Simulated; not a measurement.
The parent structure is BeS in the zinc blende structure (space group F-43m, No. 216; a = 4.876 Å). Axes: x, y, z lie along the cube axes.

(Cell as relaxed with PBE.)

Levels (PAW, earlier PAW set): PBE (420 eV, spin-orbit coupling left out); r2SCAN (500 eV, without spin-orbit coupling).

Each level relaxes its own structure.

```json
[
 {"base": "volume per atom", "PBE": "14.49 Å³", "r2SCAN": "14.42 Å³"},
 {"base": "lattice parameter a", "PBE": "4.876 Å", "r2SCAN": "4.868 Å"},
 {"base": "band gap", "PBE": "3.15 eV", "r2SCAN": "3.59 eV"}
]
```

The change: strain tensor (xx, yy, zz, yz, xz, xy) = (+1.17, +0.43, −0.15, +0.48, −0.84, −1.41) %; the atoms relax in the strained cell.

```json
[
 {"quantity": "stress (xx, yy, zz, yz, xz, xy; compression positive)", "PBE": "(-1.87, -1.16, -0.67, -0.77, 1.33, 2.21) GPa", "r2SCAN": "[?]"},
 {"quantity": "band gap", "PBE": "3.02 eV", "r2SCAN": "[?]"},
 {"quantity": "valence-band top at Γ (three highest levels, from the VBM)", "PBE": "0.00, -0.03, -0.22 eV", "r2SCAN": "[?]"}
]
```

**Question.** What does r2SCAN give?

**Answer.** 
- stress (xx, yy, zz, yz, xz, xy; compression positive), r2SCAN: (-1.95, -1.22, -0.71, -0.82, 1.41, 2.34) GPa
- band gap, r2SCAN: 3.46 eV
- valence-band top at Γ (three highest levels, from the VBM), r2SCAN: 0.00, -0.03, -0.23 eV

PBE's band gap lies 0.434 eV below r2SCAN's. Neither level is exact; r2SCAN is the comparison here, not a measurement.

No phonon test of stability was made.
